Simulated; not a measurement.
One hop of interstitial H in silicon, charge +1 (H moves farthest, along (0.00, 0.25, 0.25) of the unit cell), with all lengths of the cell changed by ±1 % against the relaxed PBE lattice. These are PBE, PAW (plane waves to 420 eV) values and carry that method's errors. Climbing-image NEB, 64 sites, 2×2×2 shifted k-mesh, static nuclei, no finite-size correction.

In the stretched cell the barrier is 0.51 eV, with neighbours at the saddle Si at 1.58, 2 Si at 2.02 Å.

Problem. What is it in the compressed cell?

Solution. 0.33 eV, with neighbours at the saddle Si at 1.58, 2 Si at 1.97 Å. Stretching raises the barrier by about 0.09 eV for each 1 % of strain.
